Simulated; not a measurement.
Structure of amorphous Si72H9 on silicon (001) (periodic cell): Atoms 1 to 64 are the crystal's; the lateral cell is the crystal's, and c was relaxed.

```
CELL_PARAMETERS angstrom
     10.94000     0.00000     0.00000
      0.00000    10.94000     0.00000
      0.00000     0.00000    24.76103
ATOMIC_POSITIONS crystal
  Si 0.20111 0.19222 0.00188
  Si 0.35686 0.37016 0.99967
  Si 0.11760 0.63084 0.99550
  Si 0.37457 0.91280 0.00427
  Si 0.61908 0.13721 0.99549
  Si 0.86803 0.38754 0.99458
  Si 0.60765 0.61813 0.99872
  Si 0.86764 0.89433 0.99971
  Si 0.99749 0.24777 0.04384
  Si 0.26455 0.03344 0.06474
  Si 0.00151 0.76657 0.04991
  Si 0.24240 0.50984 0.05214
  Si 0.49830 0.26196 0.05448
  Si 0.73967 0.01427 0.05368
  Si 0.48699 0.75624 0.04921
  Si 0.75469 0.51792 0.05283
  Si 0.11603 0.38281 0.10580
  Si 0.38683 0.15023 0.11880
  Si 0.12578 0.89511 0.10638
  Si 0.36663 0.63653 0.10816
  Si 0.62780 0.39133 0.10674
  Si 0.87192 0.13704 0.10731
  Si 0.61344 0.88569 0.10644
  Si 0.87781 0.64492 0.10755
  Si 0.00069 0.01662 0.16198
  Si 0.24828 0.27258 0.16504
  Si 0.99722 0.51458 0.16260
  Si 0.24692 0.76806 0.16337
  Si 0.50446 0.01315 0.16783
  Si 0.75045 0.26658 0.16304
  Si 0.50184 0.51872 0.16142
  Si 0.74984 0.76891 0.16096
  Si 0.12563 0.14151 0.21757
  Si 0.37737 0.39780 0.21795
  Si 0.12333 0.64017 0.21843
  Si 0.37161 0.89310 0.22031
  Si 0.63030 0.14087 0.22085
  Si 0.87157 0.39286 0.21914
  Si 0.62793 0.64433 0.21719
  Si 0.87517 0.89361 0.21674
  Si 0.00067 0.26627 0.27132
  Si 0.24834 0.02106 0.27569
  Si 0.99686 0.76765 0.27268
  Si 0.25313 0.51852 0.27342
  Si 0.50183 0.27219 0.27326
  Si 0.75941 0.01899 0.27464
  Si 0.50536 0.77226 0.27224
  Si 0.74766 0.51928 0.27530
  Si 0.12370 0.39007 0.32617
  Si 0.37213 0.15546 0.32915
  Si 0.12215 0.89163 0.32883
  Si 0.38391 0.64336 0.32516
  Si 0.62597 0.39307 0.33241
  Si 0.88336 0.14403 0.32984
  Si 0.62946 0.89999 0.32863
  Si 0.87225 0.64701 0.32999
  Si 0.00060 0.01549 0.38685
  Si 0.24198 0.27235 0.38772
  Si 0.00745 0.52225 0.38050
  Si 0.26088 0.76991 0.37754
  Si 0.51340 0.04405 0.37971
  Si 0.76698 0.27496 0.38539
  Si 0.49394 0.51819 0.38641
  Si 0.74235 0.76721 0.38646
  Si 0.57926 0.92977 0.54731
  Si 0.10322 0.54870 0.59359
  Si 0.53473 0.60040 0.86397
  Si 0.61701 0.79280 0.72218
  Si 0.57755 0.92400 0.80130
  Si 0.95214 0.79350 0.51294
  Si 0.74212 0.02045 0.49613
  Si 0.27334 0.00739 0.48629
  Si 0.49011 0.78465 0.48908
  Si 0.21564 0.61079 0.72551
  Si 0.74576 0.50598 0.49516
  Si 0.95522 0.23102 0.75376
  Si 0.65714 0.31155 0.51778
  Si 0.53065 0.88437 0.64160
  Si 0.22308 0.22967 0.64587
  Si 0.95476 0.27635 0.84634
  Si 0.58218 0.81743 0.88671
  Si 0.29077 0.80531 0.52874
  Si 0.49162 0.64193 0.76343
  Si 0.32765 0.78172 0.76447
  Si 0.09363 0.52257 0.79254
  Si 0.63761 0.16305 0.44227
  Si 0.00456 0.26442 0.50050
  Si 0.87345 0.63239 0.88870
  Si 0.17126 0.84598 0.82062
  Si 0.19028 0.03142 0.86383
  Si 0.31919 0.82540 0.62199
  Si 0.94765 0.67229 0.63362
  Si 0.39227 0.52050 0.69052
  Si 0.72688 0.51090 0.83867
  Si 0.12225 0.39714 0.87207
  Si 0.62635 0.33810 0.71889
  Si 0.91759 0.83973 0.76862
  Si 0.47570 0.07606 0.68030
  Si 0.47645 0.28862 0.56716
  Si 0.42308 0.08528 0.54503
  Si 0.13585 0.76817 0.67027
  Si 0.81423 0.66213 0.55731
  Si 0.17492 0.60538 0.42719
  Si 0.50799 0.99298 0.94002
  Si 0.14025 0.34575 0.56931
  Si 0.12767 0.67108 0.51398
  Si 0.86517 0.89559 0.44018
  Si 0.44300 0.30486 0.66236
  Si 0.01387 0.70087 0.82554
  Si 0.12570 0.13578 0.44424
  Si 0.68947 0.31271 0.94927
  Si 0.89500 0.40281 0.44141
  Si 0.70242 0.09836 0.81321
  Si 0.81012 0.70604 0.71069
  Si 0.13493 0.14024 0.72565
  Si 0.84970 0.95671 0.84446
  Si 0.32281 0.44338 0.43721
  Si 0.82903 0.18379 0.54284
  Si 0.76071 0.16633 0.72780
  Si 0.99966 0.50399 0.93832
  Si 0.09883 0.92415 0.73466
  Si 0.39185 0.90435 0.42395
  Si 0.78902 0.81987 0.91437
  Si 0.31321 0.04446 0.62282
  Si 0.00424 0.05696 0.97599
  Si 0.40146 0.98587 0.75818
  Si 0.32803 0.42645 0.53433
  Si 0.74227 0.29462 0.85909
  Si 0.75903 0.51034 0.74416
  Si 0.20806 0.00130 0.95583
  Si 0.28279 0.14036 0.79528
  Si 0.95578 0.43338 0.73133
  Si 0.61753 0.63984 0.44314
  Si 0.99254 0.08736 0.88261
  Si 0.52020 0.46403 0.94495
  Si 0.31550 0.59175 0.60394
  H  0.69677 0.72651 0.57233
  H  0.98571 0.45509 0.67262
  H  0.43749 0.06831 0.89970
  H  0.97349 0.89477 0.55333
  H  0.35485 0.25385 0.80688
  H  0.20095 0.70417 0.95952
  H  0.84915 0.16778 0.60248
  H  0.55881 0.33120 0.77218
  H  0.75982 0.07495 0.68261
```

These are PBE, scalar-relativistic without spin-orbit coupling (plane waves to 420 eV, PAW) values and carry that method's errors.

The film was packed at random, melted and quenched on the CHGNet potential while the crystal's atoms were held, annealed with the faces free, and all was then relaxed with DFT. The hot cell started wider than the set density and was brought back towards it in steps. It is the lowest in DFT energy of 4 quenches. It is a model cell: composition and starting density were chosen by hand. No dispersion term was used.

Cut-offs for bonds: Si-Si 2.70 Å, Si-H 1.72 Å, H-H 0.90 Å.

Q: Which bonds join crystal and film, and how many per nm² of interface (two interfaces a cell)?

A: Si-Si: 30 (12.5 per nm²), Si-H: 1 (0.4 per nm²).

Q: Give the coordination and bond lengths of the film's atoms.

A: 
| Property | Result |
|---|---|
| Mean coordination of Si | 4.03 (1 with 3, 68 with 4, 3 with 5) |
| Mean coordination of H | 1.00 (9 with 1) |
| Mean Si-Si bond | 2.387 Å (spread 0.067 Å) |
| Mean Si-H bond | 1.507 Å (spread 0.005 Å) |
| Bond angle at Si | mean 108.3°, spread 15.4° |
